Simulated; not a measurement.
Starting structure for a constructed model of the (111) surface of fcc Cu, a pseudomorphic layer of Ru in the other hollow (bottom of the slab: a bare face, its two planes held).

```xyz
7
Lattice="2.5668 0.0000 0.0000 -1.2834 2.2229 0.0000 0.0000 0.0000 29.0000" Properties=species:S:1:pos:R:3 pbc="T T T"
Cu     0.0000     1.4819     8.0142
Cu     1.2834     0.7410    10.1099
Cu     0.0000     0.0000    12.2057
Cu     0.0000     1.4819    14.3015
Cu     1.2834     0.7410    16.3973
Cu     0.0000     0.0000    18.4931
Ru     1.2834     0.7410    20.9858
```

These are PBE (plane waves to 420 eV, PAW) values and carry that method's errors.

Set-up: 7 atoms, 13.0 Å thick at the start with caps and adatoms (thin: gaps and levels are the slab's own); mesh 17x17x1; 0.1 eV smearing; dipole correction on; 2 atoms held, the rest relaxed; start symmetry kept, larger cells not searched; no spin, no spin-orbit, no U. Held atoms (counted from 1): 1, 2.

Task: Which atoms move most when this structure relaxes, how far, and what energy is gained?

Result: the energy falls by 0.17 eV. In PBE it is, or lies within 0.01 eV a 1x1 cell of, the lowest of the 2 structures of its composition computed so far; subsurface sites and larger cells were not tried. Moves over a fifth of the largest (Å, atoms counted from 1):

| atom | Δx | Δy | Δz |
|---|---|---|---|
| Ru7 | 0.00 | 0.00 | -0.29 |

Path of the relaxation:

```json
[
 {"step": "1", "E − E_final (eV)": "0.175", "largest force component (eV/Å)": "0.955"},
 {"step": "2", "E − E_final (eV)": "0.005", "largest force component (eV/Å)": "0.164"},
 {"step": "3", "E − E_final (eV)": "0.001", "largest force component (eV/Å)": "0.048"},
 {"step": "4", "E − E_final (eV)": "0.000", "largest force component (eV/Å)": "0.003"}
]
```
